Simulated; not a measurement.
By PBEsol, the system below comes out a metal.

Input:

```xyz
12
Lattice="3.0695 0.0000 0.0000 -1.5348 2.6583 0.0000 0.0000 0.0000 17.6929" Properties=species:S:1:pos:R:3 pbc="T T T"
Ti     1.5348     0.8861     6.4565
Ti     0.0000     1.7722    11.2364
Ti     0.0000     1.7722    15.3029
Ti     1.5348     0.8861     2.3900
Ti     0.0000     0.0000     8.8464
Ti     0.0000     0.0000     0.0000
Si     0.0000     0.0000    13.2697
Si     0.0000     0.0000     4.4232
C      0.0000     1.7722     7.5639
C      1.5348     0.8861    10.1290
C      1.5348     0.8861    16.4103
C      0.0000     1.7722     1.2826
```

Space group of this cell: P6_3/mmc. The cell is taken as given; by PBEsol its mean pressure is -5.0 GPa.

The current runs along the normal of the first two printed vectors, the (001) plane. All runs by the program, plane waves and PAW, without spin-orbit coupling; the base is PBEsol.

| run | mean pressure (GPa) | G/A, both spins (10¹⁵ S/m²) |
|---|---|---|
| base | -5.0 | 0.46 |
| all lengths scaled by 0.98 | 8.3 | ___ |
| all lengths scaled by 1.02 | -15.1 | 0.45 |
| lengths across the current scaled by 0.98, ions clamped | 3.3 | 0.47 |
| lengths across the current scaled by 1.02, ions clamped | -11.8 | ___ |
| lengths along the current scaled by 0.97, ions clamped | 1.7 | 0.45 |
| lengths along the current scaled by 1.03, ions clamped | -10.6 | 0.45 |

Question: Some entries are withheld; supply them.

Answer: 
- all lengths scaled by 0.98, G/A, both spins (10¹⁵ S/m²): 0.48
- lengths across the current scaled by 1.02, ions clamped, G/A, both spins (10¹⁵ S/m²): 0.44
